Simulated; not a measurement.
# O on the 1x1 (111) surface of fcc Au (the real clean face reconstructs), one in a 2x2 cell, started at the site 'bridge Au-Au (span 2.9 Å)'

Method: r2SCAN, at the PBE geometry and the start's symmetry (plane waves to 500 eV, PAW).

Slab: 17 atoms, 7.2 Å thick at the start under the adsorbate (thin: gaps and levels are the slab's own); k 6x6x1, smearing 0.1 eV, dipole-corrected; single point; on the structure that PBE left under its start's symmetry; spin-polarised, no spin-orbit, no U, no dispersion correction. The starting moment vanished. The program's check for a lower electronic state was not made. At the end it is bonded to 3 Au. In PBE it is, or lies within 0.03 eV of, the lowest of the starts that converged; the order may differ at this level.

The adsorption energy against ½ O2(g) at the same level is -157 meV and the work function of the top face comes out as 5.84 eV. The change of the work function comes out as 0.70 eV and the change of the step from the bottom to the top vacuum level, against the clean slab is 0.62 eV. The height of the binding atom over the mean of the host atoms within 0.3 Å of the top one comes out as 1.168 Å and the magnetic moment of the cell is 0.00 μB. The nearest host atoms of the binding atom comes out as Au at 2.11 Å, Au at 2.11 Å, Au at 2.11 Å. The note is the adsorbate left its starting site by 0.8 Å and the cost is around 17 core-minutes (rough).

A negative adsorption energy means that the adsorbate is more stable on the surface than in its reference.
